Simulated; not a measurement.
A 119-atom cell of O vacancy (broken-bond start) in alpha Ga2O3, charge 0, off equilibrium (a step of a relaxation). Method: PBE, PAW (plane waves to 420 eV). 2×2×2 Γ-centred k-points, no spin polarisation. The relaxation began from the geometry relaxed at the charge before, with small random moves. Other starts of this defect can end lower.

```
119
Lattice="10.116 0.000 0.000 -5.058 8.760 0.000 0.000 0.000 13.623" Properties=species:S:1:pos:R:3 pbc="T T T"
Ga    -0.012    -0.010     1.973
Ga     0.021     0.000     4.847
Ga     0.003     0.000     8.785
Ga     0.005     0.000    11.666
Ga     0.001     2.928     0.327
Ga    -0.074     2.849     4.197
Ga    -0.001     2.908     7.139
Ga     0.001     2.923    11.056
Ga     2.521     1.485     2.586
Ga     2.535     1.467     6.512
Ga     2.537     1.464     9.398
Ga     2.545     1.462    13.330
O     -1.761     3.057    10.223
O     -0.760     1.595    12.485
O     -1.562     2.947     5.707
O      1.522     0.027     3.406
O      0.774     1.332    10.226
O      0.773     1.580     5.706
O     -0.759     4.257    12.483
O      1.770     0.129     7.968
O      0.978     1.464     1.158
O      1.536     2.921    12.504
O      0.731     4.210     5.622
O      3.308     0.145     1.140
O      1.766     2.797     7.962
O      3.530     0.000    10.221
O      1.767     3.065     3.406
O      4.064     1.462     7.959
O      3.305     2.794     1.143
Ga    -2.520     4.398     1.972
Ga    -2.542     4.402     4.846
Ga    -2.525     4.382     8.776
Ga    -2.523     4.389    11.670
Ga    -2.522     7.316     0.302
Ga    -2.518     7.316     4.226
Ga    -2.524     7.305     7.122
Ga    -2.524     7.302    11.047
Ga     0.003     5.851     2.584
Ga     0.010     5.823     6.484
Ga     0.007     5.839     9.386
Ga     0.004     5.846    13.322
O     -3.301     5.729     3.406
O     -4.287     7.434    10.224
O     -3.295     5.980    12.488
O     -4.063     7.308     5.689
O     -1.016     4.416     3.399
O     -1.756     5.711    10.217
O     -1.760     5.984     5.683
O     -3.292     8.639    12.493
O     -0.758     4.511     7.950
O     -1.536     5.858     1.129
O     -0.995     7.309    12.488
O     -1.758     8.632     5.684
O      0.772     4.532     1.128
O     -0.757     7.163     7.943
O      1.003     4.381    10.224
O     -0.763     7.452     3.405
O      1.538     5.835     7.943
O      0.763     7.179     1.137
Ga     5.076     0.021     1.988
Ga     5.058     0.011     4.855
Ga     5.062    -0.003     8.771
Ga     5.062     0.004    11.662
Ga     5.081     2.917     0.333
Ga     5.064     2.928     4.239
Ga     5.060     2.921     7.125
Ga     5.064     2.920    11.058
Ga     7.704     1.498     2.624
Ga     7.587     1.465     6.499
Ga     7.591     1.462     9.387
Ga     7.599     1.470    13.309
O      4.283     1.341     3.416
O      3.302     3.056    10.230
O      4.307     1.593    12.502
O      3.529     2.930     5.686
O      6.589     0.035     3.441
O      5.827     1.329    10.220
O      5.817     1.599     5.696
O      4.295     4.248    12.505
O      6.823     0.131     7.958
O      6.104     1.484     1.187
O      6.598     2.923    12.491
O      5.824     4.263     5.694
O      8.370     0.140     1.109
O      6.822     2.790     7.957
O      8.586     0.001    10.226
O      6.817     3.096     3.430
O      9.123     1.458     7.967
O      8.352     2.823     1.109
Ga     2.520     4.385     1.981
Ga     2.528     4.392     4.848
Ga     2.534     4.385     8.784
Ga     2.534     4.380    11.676
Ga     2.527     7.309     0.317
Ga     2.529     7.336     4.226
Ga     2.530     7.307     7.113
Ga     2.531     7.300    11.049
Ga     5.050     5.841     2.585
Ga     5.052     5.846     6.524
Ga     5.062     5.839     9.400
Ga     5.060     5.846    13.327
O      1.769     5.732     3.413
O      0.766     7.432    10.221
O      1.767     5.979    12.489
O      1.000     7.303     5.680
O      4.061     4.393     3.422
O      3.302     5.709    10.226
O      3.293     5.980     5.690
O      1.764     8.636    12.486
O      4.295     4.516     7.958
O      3.525     5.845     1.149
O      4.067     7.300    12.488
O      3.306     8.656     5.669
O      5.827     4.528     1.140
O      4.291     7.173     7.956
O      6.059     4.382    10.226
O      4.294     7.449     3.406
O      6.596     5.846     7.958
O      5.825     7.186     1.139
```

Q: Which atoms (counted from 1) feel the largest forces, and how much energy is released by the end of this relaxation?

A: 
```
atom     Fx     Fy     Fz  size (eV/Å)
----  -----  -----  -----  -----------
Ga2    0.26  -0.21   0.63         0.71
Ga1    0.25  -0.25  -0.59         0.69
O117  -0.04   0.52   0.11         0.54
O23    0.20   0.31   0.31         0.48
Ga95  -0.25  -0.28   0.23         0.44
O18   -0.29  -0.12  -0.27         0.42
```
Relaxation lowers the energy by 0.28 eV.
